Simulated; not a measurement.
Consider ZnSe in the zinc blende structure (space group F-43m, No. 216; a = 5.6335 Å).

Levels (PAW): PBEsol (420 eV, no spin-orbit coupling); HSE06 (420 eV, no spin-orbit coupling).

The geometry is relaxed with PBEsol.

| Property | Result |
|---|---|
| PBEsol lowest conduction level above the VBM at special points | Γ 1.24 eV; L 2.48 eV; X 2.80 eV |

**Question.** Predict the lowest conduction level above the VBM at special points from HSE06.

**Answer.** The lowest conduction level above the VBM at special points becomes Γ 2.50 eV; L 3.69 eV; X 3.81 eV (PBEsol: Γ 1.24 eV; L 2.48 eV; X 2.80 eV).

Single points use the geometry relaxed with PBEsol. The levels and masses belong to the bands next to the band gap. No phonon test of stability was made.
